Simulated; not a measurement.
Response to strain in GaAs

The parent structure is GaAs in the zinc blende structure (space group F-43m, No. 216; a = 5.659 Å). Axes: x, y, z lie along the cube axes.

Strains are applied to the cell and any free atomic positions relax; under biaxial strain the out-of-plane vector relaxes too.

Level of theory: plane-wave PAW DFT at the PBEsol level (unnamed code 420 eV), spin-orbit coupling left out.

Computed cases, in order: biaxial strain −2.50 %, plane normal [111], relaxed out of plane; biaxial strain −2.08 %, plane normal [111], relaxed out of plane; biaxial strain −1.67 %, plane normal [111], relaxed out of plane; biaxial strain −1.25 %, plane normal [111], relaxed out of plane; biaxial strain −0.83 %, plane normal [111], relaxed out of plane; biaxial strain −0.42 %, plane normal [111], relaxed out of plane; the unstrained base; biaxial strain +0.42 %, plane normal [111], relaxed out of plane; biaxial strain +2.08 %, plane normal [111], relaxed out of plane; biaxial strain +2.50 %, plane normal [111], relaxed out of plane.

Question: Between which two neighbouring cases does the gap turn between direct and indirect?

Answer: Between biaxial strain +0.42 %, plane normal [111], relaxed out of plane (0.34 eV, direct at Γ) and biaxial strain +2.08 %, plane normal [111], relaxed out of plane (0.13 eV, indirect, Γ–S₀ (7 % along) → Γ). The whole series: biaxial strain −2.50 %, plane normal [111], relaxed out of plane: 0.55 eV, direct at Γ; biaxial strain −2.08 %, plane normal [111], relaxed out of plane: 0.54 eV, direct at Γ; biaxial strain −1.67 %, plane normal [111], relaxed out of plane: 0.52 eV, direct at Γ; biaxial strain −1.25 %, plane normal [111], relaxed out of plane: 0.50 eV, direct at Γ; biaxial strain −0.83 %, plane normal [111], relaxed out of plane: 0.48 eV, direct at Γ; biaxial strain −0.42 %, plane normal [111], relaxed out of plane: 0.45 eV, direct at Γ; the unstrained base: 0.42 eV, direct at Γ; biaxial strain +0.42 %, plane normal [111], relaxed out of plane: 0.34 eV, direct at Γ; biaxial strain +2.08 %, plane normal [111], relaxed out of plane: 0.13 eV, indirect, Γ–S₀ (7 % along) → Γ; biaxial strain +2.50 %, plane normal [111], relaxed out of plane: 0.11 eV, indirect, Γ–S₀ (7 % along) → Γ.

No phonon test of stability was made. PBEsol makes the gap of GaAs far too small, and spin-orbit coupling, left out here, reshapes the top of the valence band. The turn to an indirect gap, where the valence band maximum moves slightly off Γ, is therefore a result of this level of theory and may shift or vanish at a higher one. k-point labels follow each cell's own Brillouin zone.
